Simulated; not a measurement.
Consider ZnSe in the zinc blende structure (space group F-43m, No. 216; a = 5.666 Å). Axes: x, y, z lie along the cube axes.

Structures relaxed with r2SCAN, spin-orbit coupling left out.

Base:

Simulated powder pattern, Cu Kα1, λ = 1.54056 Å (kinematic, ideal powder, no thermal factors, no anomalous dispersion; the 8 strongest lines at most, above 2 %, up to 2θ = 90°):

```csv
2θ (°),I/Imax (%),hkl
27.24,100,(111)
45.23,73,(220)
53.61,44,(311)
65.89,12,(400)
72.69,17,(331)
83.53,23,(422)
89.90,13,(511)
```

One thing is altered: tensor shear ε_xy = +0.86 % (engineering shear γ = 0.0172); the atoms relax in the strained cell.

After the change:

Simulated powder pattern, Cu Kα1, λ = 1.54056 Å (kinematic, ideal powder, no thermal factors, no anomalous dispersion; the 8 strongest lines at most, above 2 %, up to 2θ = 90°):

```
2θ (°)  I/Imax (%)       hkl
------  ----------  --------
27.08           99     (111)
27.40          100  (1 -1 1)
44.82           25     (220)
45.23           98     (202)
45.65           24  (2 -2 0)
53.34           30     (311)
53.88           28  (3 -1 1)
65.90           23     (400)
```

The indices refer to the base's conventional cell; one index is shown for lines that coincide. The space group is now Imm2 (No. 44).

Whether these cells are dynamically stable was not tested.
